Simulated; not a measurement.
A structure of antipolar orthorhombic HfO2 with two Lu and one O vacancy, 48 sites off equilibrium:

```
CELL_PARAMETERS angstrom
     10.21160     0.00000     0.00000
      0.00000    10.09349     0.00000
      0.00000     0.00000     5.26872
ATOMIC_POSITIONS crystal
  Lu 0.38560 0.10929 0.49856
  Hf 0.87863 0.11448 0.46352
  Hf 0.12316 0.88593 0.53100
  Hf 0.62324 0.88409 0.53593
  Hf 0.36916 0.88539 0.97409
  Hf 0.87267 0.88249 0.96244
  Lu 0.11738 0.11061 0.02157
  Hf 0.62933 0.11369 0.04017
  Hf 0.12399 0.38282 0.54409
  Hf 0.63121 0.38300 0.53033
  Hf 0.37204 0.62258 0.45665
  Hf 0.87360 0.61582 0.46701
  Hf 0.11951 0.61570 0.03113
  Hf 0.62729 0.61814 0.03938
  Hf 0.38474 0.40563 0.94311
  Hf 0.87840 0.38419 0.96590
  O  0.50130 0.48256 0.26016
  O  0.99929 0.48031 0.26658
  O  0.00045 0.52516 0.74119
  O  0.50304 0.52614 0.73612
  O  0.25323 0.52988 0.74718
  O  0.75066 0.52077 0.76306
  O  0.25089 0.46723 0.22693
  O  0.74980 0.47834 0.24164
  O  0.24841 0.01089 0.74446
  O  0.74797 0.02175 0.73650
  O  0.25456 0.98916 0.25437
  O  0.75082 0.97857 0.25935
  O  0.99706 0.97160 0.24171
  O  0.50572 0.97463 0.24653
  O  0.50233 0.01448 0.78006
  O  0.99372 0.01677 0.74922
  O  0.30028 0.28496 0.67396
  O  0.80944 0.28817 0.62596
  O  0.19201 0.71292 0.36396
  O  0.68936 0.71172 0.37318
  O  0.43874 0.70912 0.11873
  O  0.93713 0.70865 0.12601
  O  0.05513 0.29798 0.87522
  O  0.55250 0.28425 0.85921
  O  0.06120 0.21262 0.38229
  O  0.56245 0.21849 0.35598
  O  0.43822 0.79004 0.62345
  O  0.94105 0.78520 0.62821
  O  0.18561 0.78561 0.87192
  O  0.69173 0.78709 0.87167
  O  0.81364 0.21024 0.12327
```

All values below come from PBE (plane waves to 420 eV, PAW). Spin–orbit coupling is left out. Its k-point mesh 2×2×4, Fermi–Dirac width 0.01 eV.

Problem. What forces act on the atoms (eV/Å, in the order given), and what is the pressure?

Solution. 
```
atom      Fx      Fy      Fz
----  ------  ------  ------
Lu1   -0.014   0.021   0.111
Hf2   -0.085   0.018  -0.045
Hf3    0.134   0.053  -0.029
Hf4    0.172  -0.070  -0.027
Hf5    0.027  -0.125   0.112
Hf6    0.105  -0.016  -0.001
Lu7   -0.124   0.016  -0.033
Hf8    0.064  -0.060  -0.048
Hf9   -0.303   0.038  -0.057
Hf10  -0.043   0.233   0.071
Hf11   0.267   0.016  -0.012
Hf12   0.043  -0.036   0.012
Hf13   0.132  -0.124   0.041
Hf14   0.176  -0.014   0.009
Hf15   0.163   0.346  -0.102
Hf16  -0.205   0.026   0.024
O17   -0.035  -0.261   0.085
O18    0.022  -0.102   0.064
O19    0.033   0.093  -0.094
O20   -0.033  -0.008  -0.105
O21   -0.075   0.016   0.141
O22    0.002   0.101   0.045
O23    0.033  -0.201   0.013
O24   -0.009  -0.102  -0.080
O25   -0.026   0.040   0.000
O26   -0.019   0.100  -0.040
O27    0.089   0.054  -0.079
O28    0.070  -0.061   0.072
O29   -0.066  -0.174   0.039
O30    0.002  -0.029  -0.217
O31    0.071   0.079   0.188
O32   -0.100  -0.049  -0.059
O33    0.047   0.002   0.148
O34   -0.003  -0.023   0.022
O35   -0.064  -0.062  -0.078
O36   -0.043   0.044   0.020
O37   -0.055   0.052  -0.038
O38   -0.029   0.075   0.010
O39    0.088   0.032  -0.021
O40   -0.089   0.040   0.133
O41    0.146   0.118   0.079
O42   -0.184  -0.053  -0.246
O43   -0.080  -0.135   0.001
O44   -0.042   0.042   0.004
O45   -0.034   0.021  -0.062
O46   -0.097   0.033  -0.020
O47   -0.031   0.000   0.047
```

Pressure: 4.03 GPa.
